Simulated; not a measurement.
One thermal frame of Li3OCl (antiperovskite; a metastable compound), cell Li81Cl27O27, begun in the crystal structure [in the run: it stayed crystalline; mean temperature 296 K (target 300 K); density 1.99 g/cm³], 300 K, computed (plane waves, PAW) at several levels on the same positions and k-sampling (Γ only); no spin polarisation or spin-orbit coupling.

Warnings of the HSE06 run: stress exchange threshold loose, stress scf threshold loose. 

The frame comes from MD with PBE. The base level is PBE (cutoff 420 eV), whose static pressure on this k-sampling is -0.5 GPa. On the run's last frame a denser k-mesh moved the forces by 0.002 eV/Å rms, the static pressure by -0.06 GPa and the free energy by -2 meV/atom, which is about how far such values are converged. That check is the base level's; hybrids converge more slowly with the size of the cell. Differences between levels on one k-sampling err less than the absolute values. Cutoffs of the other levels: 500 eV for r2SCAN, the files' default (420 eV for most) otherwise. Volume per atom 12.07 Å³.

```
level   static pressure less the base's (GPa)  rms force change from the base (eV/Å)  gap at the supercell's Γ (eV)            cost
------  -------------------------------------  -------------------------------------  -----------------------------  --------------
PBE                                         0                                      0                    (not given)          (base)
r2SCAN                                    [?]                                   0.01                            [?]  (not compared)
HSE06                                     [?]                                   0.02                           5.90  (not compared)
```

Q: Complete the blanks.

A: 
- r2SCAN, static pressure less the base's (GPa): -1.4
- r2SCAN, gap at the supercell's Γ (eV): 5.09
- HSE06, static pressure less the base's (GPa): -1.6

The program is an electronic-structure code.
